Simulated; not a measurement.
Take SnS2 in the CdI2 type structure (space group P-3m1, No. 164; a = 3.669 Å, c = 5.808 Å; layered, stacked along the Cartesian z axis) as the base.

Level of theory: PBE-D3(BJ) (PAW; 420 eV plane waves; without spin-orbit coupling), earlier PAW set.

For the base:

* **Density**: 4.48 g/cm³
* **Band gap**: 1.27 eV
* **Shortest interatomic distance**: 2.583 Å

One thing is altered: the layers are restacked (two layers a cell, second turned by 180° and shifted by a/√3 one way, start P6_3mc; a/√3 is a third of the long diagonal of a hexagonal layer's cell, and shifts in brackets are in units of the in-plane vectors) and relaxed.

Starting cell:

```yaml
crystal:
  lattice:
    - [-1.83473, -3.17784, 0.00000]
    - [-1.83473, 3.17784, 0.00000]
    - [0.00000, 0.00000, -11.61526]
  atoms:
    - { symbol: S, position: [0.66667, 0.33333, 0.00000] }
    - { symbol: Sn, position: [0.00000, 0.00000, 0.87273] }
    - { symbol: S, position: [0.33333, 0.66667, 0.74545] }
    - { symbol: S, position: [0.66667, 0.33333, 0.50000] }
    - { symbol: Sn, position: [0.33333, 0.66667, 0.37273] }
    - { symbol: S, position: [0.00000, 0.00000, 0.24545] }
```

Question: What happens to the energy relative to the base?

Answer: The energy stays essentially unchanged.

Question: What does the calculation give for the gap character after the change?

Answer: The gap character (in this cell's own zone, which can be folded) is indirect, K–Γ (87 % along) → M.

Question: What does the calculation give for the density after the change?

Answer: The density decreases by 0.01 g/cm³, from 4.48 g/cm³ to 4.47 g/cm³.

Question: What does the calculation give for the band gap after the change?

Answer: The band gap decreases by 0.20 eV, from 1.27 eV to 1.07 eV.

Question: Estimate the effect on the shortest interatomic distance.

Answer: The shortest interatomic distance hardly moves (2.583 Å against 2.582 Å).

No phonon test of stability was made. k-point labels follow each cell's own Brillouin zone.
